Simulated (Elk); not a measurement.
# Convergence study of the k-point mesh at a smearing width of 0.05 eV for Ag (Fm-3m, 1 atom in the cell)

```yaml
crystal:
  lattice:
    - [0.00000, 2.05523, 2.05523]
    - [2.05523, 0.00000, 2.05523]
    - [2.05523, 2.05523, 0.00000]
  atoms:
    - { symbol: Ag, position: [0.00000, 0.00000, 0.00000] }
```

Method: PBE, all-electron FP-LAPW, Elk's shipped species files, APW+lo basis with extra local orbitals (Elk 10.2.4).

Base settings: xctype = 20; rgkmax = 8; stype = 3; swidth = 0.00367493 Ha; ngridk = 14 14 14; gmaxvr = 14 1/bohr; nxlo = 2; lorbcnd = true; rmtscf = 0.99; lmaxi = 2.

In this ladder: swidth = 0.00183747 Ha.

The second cell is the first with its lattice scaled by 0.98.

Only quantities that move along the ladder and can be compared are tabulated.

The starting cell has typed, rounded lattice constants, without a prior relaxation at this level. Its lattice was rescaled by up to half a per cent. Values depend on the basis (sphere radii, cutoffs, local orbitals), which need not be converged.

Steps (ngridk): 5 5 5; 6 6 6; 7 7 7; 9 9 9; 10 10 10; 12 12 12; 15 15 15; 18 18 18; 22 22 22; 27 27 27; 33 33 33.

What is the coarsest ngridk that holds the energy of the compressed cell less the first within 0.5 meV/atom of the last step, with all finer ones?

22 22 22; the step before is off by 0.59 meV/atom.

What is the coarsest ngridk that holds the free energy within 5 meV/atom of the last step, with all finer ones?

12 12 12; the step before is off by 13 meV/atom.

```tsv
ngridk	free energy less the last step's (meV/atom)	energy of the compressed cell less the first (meV/atom)
5 5 5	-117.75	39.72
6 6 6	64.85	49.23
7 7 7	-47.84	38.16
9 9 9	-18.15	41.21
10 10 10	13.17	44.96
12 12 12	4.46	43.89
15 15 15	3.70	41.71
18 18 18	-2.12	42.97
22 22 22	-1.87	42.55
27 27 27	1.11	42.21
33 33 33	0.00	42.38
```
